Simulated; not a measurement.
**A computed series for AlN: response to strain**

Consider AlN in the zinc blende structure (space group F-43m, No. 216; a = 4.403 Å). Axes: x, y, z lie along the cube axes.

Strains are applied to the cell and any free atomic positions relax; under biaxial strain the out-of-plane vector relaxes too.

Calculations: PBE, PAW, 420 eV (without spin-orbit coupling).

Notes on the quantities. pressure: mean of the normal stresses, compression positive.

```csv
case,out-of-plane strain,pressure
base,–,0.00 GPa
"biaxial strain −2.50 %, plane normal [001], relaxed out of plane",+2.49 %,5.09 GPa
"biaxial strain −2.00 %, plane normal [001], relaxed out of plane",+2.01 %,3.98 GPa
"biaxial strain −1.00 %, plane normal [001], relaxed out of plane",+1.03 %,1.90 GPa
"biaxial strain −0.50 %, plane normal [001], relaxed out of plane",+0.52 %,0.93 GPa
"biaxial strain +1.00 %, plane normal [001], relaxed out of plane",-1.08 %,-1.74 GPa
"biaxial strain +1.50 %, plane normal [001], relaxed out of plane",-1.64 %,-2.55 GPa
"biaxial strain +2.00 %, plane normal [001], relaxed out of plane",-2.22 %,-3.33 GPa
"biaxial strain +2.50 %, plane normal [001], relaxed out of plane",-2.81 %,-4.07 GPa
"biaxial strain +3.00 %, plane normal [001], relaxed out of plane",…,…
```

Task: What belongs in the blanks?

Result: 
- biaxial strain +3.00 %, plane normal [001], relaxed out of plane, out-of-plane strain: -3.42 %
- biaxial strain +3.00 %, plane normal [001], relaxed out of plane, pressure: -4.77 GPa

No phonon test of stability was made. This is not the structure that AlN has at room temperature and ambient pressure.
